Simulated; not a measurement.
```
CELL_PARAMETERS angstrom
     20.00000     0.00000     0.00000
      0.00000    20.00000     0.00000
      0.00000     0.00000     6.00252
ATOMIC_POSITIONS crystal
  Pb 0.28098 0.28098 0.00000
  S  0.27935 0.27935 0.50000
  S  0.27878 0.41761 0.00000
  Pb 0.27690 0.41675 0.50000
  Pb 0.27690 0.58325 0.00000
  S  0.27878 0.58239 0.50000
  S  0.27935 0.72065 0.00000
  Pb 0.28098 0.71902 0.50000
  S  0.41761 0.27878 0.00000
  Pb 0.41675 0.27690 0.50000
  Pb 0.41948 0.41948 0.00000
  S  0.41693 0.41693 0.50000
  S  0.41693 0.58307 0.00000
  Pb 0.41948 0.58052 0.50000
  Pb 0.41675 0.72310 0.00000
  S  0.41761 0.72122 0.50000
  Pb 0.58325 0.27690 0.00000
  S  0.58239 0.27878 0.50000
  S  0.58307 0.41693 0.00000
  Pb 0.58052 0.41948 0.50000
  Pb 0.58052 0.58052 0.00000
  S  0.58307 0.58307 0.50000
  S  0.58239 0.72122 0.00000
  Pb 0.58325 0.72310 0.50000
  S  0.72065 0.27935 0.00000
  Pb 0.71902 0.28098 0.50000
  Pb 0.72310 0.41675 0.00000
  S  0.72122 0.41761 0.50000
  S  0.72122 0.58239 0.00000
  Pb 0.72310 0.58325 0.50000
  Pb 0.71902 0.71902 0.00000
  S  0.72065 0.72065 0.50000
```

Level of theory: PBE (plane waves to 420 eV, PAW). Mesh 1×1×6. No spin polarisation. It repeats along c; a and b span vacuum. An idealised model, cut from the bulk lattice. Symmetry and one short period hold its shape; lower forms weren't sought. Values not marked SOC lack spin–orbit coupling. On relaxing, bonds broke or formed, so the name tells the start alone.

**Question.** Tabulate the two highest filled and two lowest empty levels along the axis, from the valence top.

**Answer.** 
```json
[
 {"k (2π/c)": "0.000", "v2 (eV)": "-0.39", "v1 (eV)": "-0.39", "c1 (eV)": "1.93", "c2 (eV)": "2.03"},
 {"k (2π/c)": "0.042", "v2 (eV)": "-0.39", "v1 (eV)": "-0.39", "c1 (eV)": "1.93", "c2 (eV)": "2.02"},
 {"k (2π/c)": "0.083", "v2 (eV)": "-0.39", "v1 (eV)": "-0.39", "c1 (eV)": "1.92", "c2 (eV)": "2.01"},
 {"k (2π/c)": "0.125", "v2 (eV)": "-0.39", "v1 (eV)": "-0.38", "c1 (eV)": "1.91", "c2 (eV)": "1.99"},
 {"k (2π/c)": "0.167", "v2 (eV)": "-0.39", "v1 (eV)": "-0.37", "c1 (eV)": "1.90", "c2 (eV)": "1.97"},
 {"k (2π/c)": "0.208", "v2 (eV)": "-0.39", "v1 (eV)": "-0.36", "c1 (eV)": "1.89", "c2 (eV)": "1.93"},
 {"k (2π/c)": "0.250", "v2 (eV)": "-0.38", "v1 (eV)": "-0.34", "c1 (eV)": "1.88", "c2 (eV)": "1.90"},
 {"k (2π/c)": "0.292", "v2 (eV)": "-0.36", "v1 (eV)": "-0.30", "c1 (eV)": "1.85", "c2 (eV)": "1.85"},
 {"k (2π/c)": "0.333", "v2 (eV)": "-0.32", "v1 (eV)": "-0.25", "c1 (eV)": "1.78", "c2 (eV)": "1.78"},
 {"k (2π/c)": "0.375", "v2 (eV)": "-0.25", "v1 (eV)": "-0.20", "c1 (eV)": "1.70", "c2 (eV)": "1.70"},
 {"k (2π/c)": "0.417", "v2 (eV)": "-0.15", "v1 (eV)": "-0.14", "c1 (eV)": "1.61", "c2 (eV)": "1.61"},
 {"k (2π/c)": "0.458", "v2 (eV)": "-0.04", "v1 (eV)": "-0.04", "c1 (eV)": "1.52", "c2 (eV)": "1.52"},
 {"k (2π/c)": "0.500", "v2 (eV)": "0.00", "v1 (eV)": "0.00", "c1 (eV)": "1.48", "c2 (eV)": "1.48"}
]
```
